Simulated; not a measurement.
Consider the energy of one form of Cu over another. The value is E(A) − E(B), in meV per atom.

A: Cu (diamond, Fd-3m), 2 atoms in the cell; this is a structure built by hand that this text hasn't matched to a measured one; spin state with PBE: run without spin, k-point mesh 20×20×20 on the run's own vectors.
```xyz
2
Lattice="0.0000 2.6757 2.6757 2.6757 0.0000 2.6757 2.6757 2.6757 0.0000" Properties=species:S:1:pos:R:3 pbc="T T T"
Cu     0.0000     0.0000     0.0000
Cu     1.3378     1.3378     1.3378
```

B: Cu (fcc, Fm-3m), 1 atom in the cell; spin state with PBE: run without spin, k-point mesh 28×28×28 on the run's own vectors.
```
CELL_PARAMETERS angstrom
      0.00000     1.81481     1.81481
      1.81481     0.00000     1.81481
      1.81481     1.81481     0.00000
ATOMIC_POSITIONS crystal
  Cu 0.00000 0.00000 0.00000
```

Plane-wave PAW calculations with the program, its default PAW set, cutoff 500 eV. The structures are at rest with PBE; other levels are single points on them. Neutral cells; Fermi-Dirac smearing of at most 0.10 eV in the solids, energies taken to zero width. The lattices are those relaxed with PBE, so at other levels the solids can be strained. A dispersion term (D3(BJ), or D4 for r2SCAN) was computed beside these levels and is taken off wherever the name lacks it. Nuclei at rest; no vibrational terms. No phonons were computed, so the higher form may be unstable once its symmetry is let go.

Estimate the value that r2SCAN returns for this input.

1128 meV/atom for A less B, so Cu (fcc, Fm-3m) (B) lies lower.
